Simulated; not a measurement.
**A computed series for LiCl: response to strain**

The reference is LiCl in the rock salt structure (space group Fm-3m, No. 225; a = 5.150 Å). Axes: x, y, z lie along the cube axes.

Strains are applied to the cell and any free atomic positions relax; under biaxial strain the out-of-plane vector relaxes too.

The values are results of DFT with PBE, PAW potentials and a 420 eV plane-wave cutoff, spin-orbit coupling left out, not measurements.

Candidates:
(a) biaxial strain −1.67 %, plane normal [111], relaxed out of plane
(b) biaxial strain −0.42 %, plane normal [111], relaxed out of plane
(c) biaxial strain −2.08 %, plane normal [111], relaxed out of plane

Before the change:

| Quantity | Value |
|---|---|
| Band gap | 6.26 eV |

Order them by band gap, highest first.

(c) biaxial strain −2.08 %, plane normal [111], relaxed out of plane (6.37 eV), (a) biaxial strain −1.67 %, plane normal [111], relaxed out of plane (6.35 eV), (b) biaxial strain −0.42 %, plane normal [111], relaxed out of plane (6.28 eV)

No phonon test of stability was made.
